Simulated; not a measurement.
```yaml
crystal:
  lattice:
    - [8.57905, -0.00105, -0.00012]
    - [-0.00105, 8.58318, -0.00004]
    - [-0.00012, -0.00004, 8.59655]
  atoms:
    - { symbol: Zn, position: [0.50002, 0.99931, 0.99970] }
    - { symbol: Zn, position: [0.75007, 0.24959, 0.99992] }
    - { symbol: Zn, position: [0.75021, 0.99998, 0.25025] }
    - { symbol: Mg, position: [0.00004, 0.00043, 0.00042] }
    - { symbol: Zn, position: [0.25007, 0.25038, 0.99934] }
    - { symbol: Mg, position: [0.50018, 0.49995, 0.99991] }
    - { symbol: Mg, position: [0.74985, 0.75016, 0.00012] }
    - { symbol: Zn, position: [0.24984, 0.00014, 0.24993] }
    - { symbol: Mg, position: [0.50008, 0.24963, 0.24967] }
    - { symbol: Zn, position: [0.74969, 0.49994, 0.24977] }
    - { symbol: Zn, position: [0.50015, 0.00023, 0.50049] }
    - { symbol: Mg, position: [0.75033, 0.25032, 0.50009] }
    - { symbol: Mg, position: [0.75008, 0.00006, 0.75013] }
    - { symbol: Mg, position: [0.99968, 0.49970, 0.99991] }
    - { symbol: Mg, position: [0.25008, 0.75020, 0.00040] }
    - { symbol: Mg, position: [0.00001, 0.25012, 0.25007] }
    - { symbol: Zn, position: [0.25024, 0.49998, 0.24926] }
    - { symbol: Mg, position: [0.50008, 0.75024, 0.25038] }
    - { symbol: Zn, position: [0.99993, 0.00019, 0.50028] }
    - { symbol: Mg, position: [0.24985, 0.24997, 0.49970] }
    - { symbol: Zn, position: [0.49955, 0.49965, 0.49995] }
    - { symbol: Mg, position: [0.75029, 0.74968, 0.50018] }
    - { symbol: Mg, position: [0.25005, 0.00015, 0.75005] }
    - { symbol: Mg, position: [0.50032, 0.25015, 0.75018] }
    - { symbol: Zn, position: [0.74968, 0.49988, 0.75025] }
    - { symbol: Zn, position: [0.99981, 0.74988, 0.24948] }
    - { symbol: Zn, position: [0.00028, 0.49986, 0.49983] }
    - { symbol: Mg, position: [0.24963, 0.75011, 0.49958] }
    - { symbol: Zn, position: [0.00027, 0.24978, 0.74978] }
    - { symbol: Mg, position: [0.24972, 0.50000, 0.74971] }
    - { symbol: Zn, position: [0.49964, 0.74963, 0.75021] }
    - { symbol: Zn, position: [0.00017, 0.75024, 0.75071] }
    - { symbol: O, position: [0.74951, 0.24959, 0.25374] }
    - { symbol: O, position: [0.00024, 0.49683, 0.24617] }
    - { symbol: O, position: [0.99993, 0.25030, 0.49624] }
    - { symbol: O, position: [0.25059, 0.24973, 0.25354] }
    - { symbol: O, position: [0.49974, 0.49913, 0.24630] }
    - { symbol: O, position: [0.74678, 0.75044, 0.25083] }
    - { symbol: O, position: [0.00013, 0.00326, 0.24657] }
    - { symbol: O, position: [0.50023, 0.25037, 0.49906] }
    - { symbol: O, position: [0.75050, 0.50058, 0.50110] }
    - { symbol: O, position: [0.99984, 0.74973, 0.49895] }
    - { symbol: O, position: [0.74689, 0.24677, 0.74632] }
    - { symbol: O, position: [0.00263, 0.49893, 0.75369] }
    - { symbol: O, position: [0.99983, 0.25038, 0.00378] }
    - { symbol: O, position: [0.25321, 0.75038, 0.25070] }
    - { symbol: O, position: [0.49993, 0.00076, 0.24890] }
    - { symbol: O, position: [0.24944, 0.50065, 0.50353] }
    - { symbol: O, position: [0.50011, 0.74958, 0.49645] }
    - { symbol: O, position: [0.75069, 0.99940, 0.50381] }
    - { symbol: O, position: [0.25345, 0.24972, 0.74599] }
    - { symbol: O, position: [0.49696, 0.49663, 0.75369] }
    - { symbol: O, position: [0.74928, 0.75324, 0.74940] }
    - { symbol: O, position: [0.00026, 0.00108, 0.75387] }
    - { symbol: O, position: [0.50028, 0.25317, 0.00082] }
    - { symbol: O, position: [0.75050, 0.50346, 0.99899] }
    - { symbol: O, position: [0.99980, 0.74970, 0.00109] }
    - { symbol: O, position: [0.24937, 0.99943, 0.50388] }
    - { symbol: O, position: [0.25057, 0.75039, 0.74923] }
    - { symbol: O, position: [0.49980, 0.00336, 0.75120] }
    - { symbol: O, position: [0.24938, 0.50364, 0.99598] }
    - { symbol: O, position: [0.50015, 0.74659, 0.00397] }
    - { symbol: O, position: [0.75339, 0.99657, 0.99641] }
    - { symbol: O, position: [0.24667, 0.99669, 0.99612] }
```

The mixing enthalpy is taken against the end members in the rock salt type (which need not be the stable form of ZnO), relaxed in the same cell and mesh.

Method: PBE (plane waves to 420 eV, PAW). No spin–orbit coupling; PBE gaps are too small against experiment. Its k-point mesh 2×2×2 shifted by 0.5, 0.5, 0.5, Fermi–Dirac width 0.01 eV.

Q: Give the composition and order of this alloy cell, and its volume, bond lengths, mixing enthalpy and gap.

A: A 64-atom cell of (Mg,Zn)O started in the rock salt structure, site fractions Mg 0.500, Zn 0.500, short-range order -0.23 in the first shell of the mixed sites (0 is random, a negative value favours unlike neighbours), space group P1 at the end.
volume per atom: 9.89 Å³
O–Zn bonds: 2.159 Å on average, from 2.135 to 2.186 (96)
Mg–O bonds: 2.134 Å on average, from 2.115 to 2.159 (96)
mixing enthalpy per site of the mixed sublattice: -12 meV
departure of the mean lattice parameter from Vegard's line: under 0.15 %, inside the noise of the relaxations
PBE gap over the mesh and listed points off it: 1.80 eV
